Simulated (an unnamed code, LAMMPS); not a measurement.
# Nanocrystalline Si, 2 randomly turned grains in a cube of 2.73 nm, 988 atoms

Cell 27.25 × 27.25 × 27.25 Å, Si988, 988 atoms. Prepared with modified Tersoff potential of Kumagai et al. (Si.tersoff.mod) in LAMMPS: 60 ps at 1200 K and cooling over 30 ps at zero pressure, scaled to the PBE lattice parameter, minimised. 

That structure was relaxed on with the unnamed code with PBE, support functions at accuracy medium on the grid of 420 eV. Basis: localised support functions (accuracy medium) on a full density matrix. k-points: zone centre alone; occupations: Fermi-Dirac, 0.030 eV; spin polarisation not allowed. No spin-orbit coupling.

The relaxation was stopped after a set number of steps, with force components up to 0.204 eV/Å left.

Question: What does DFT change in the classical structure?

Answer: The energy falls by 10.9 meV an atom over 12 steps; atoms move by 0.140 Å root mean square, 1.07 Å at most.
| quantity | classical minimum | after DFT steps |
|---|---|---|
| 3-fold atoms (%) | 0.3 | 0.9 |
| 4-fold atoms (%) | 94.3 | 97.0 |
| 5-fold atoms (%) | 5.2 | 2.1 |
| 6-fold atoms (%) | 0.2 | 0.0 |
| spread of bond angles (°) | 10.4 | 9.2 |
| energy over the crystal(s), each by its own level (eV/atom) | 0.130 | 0.121 |
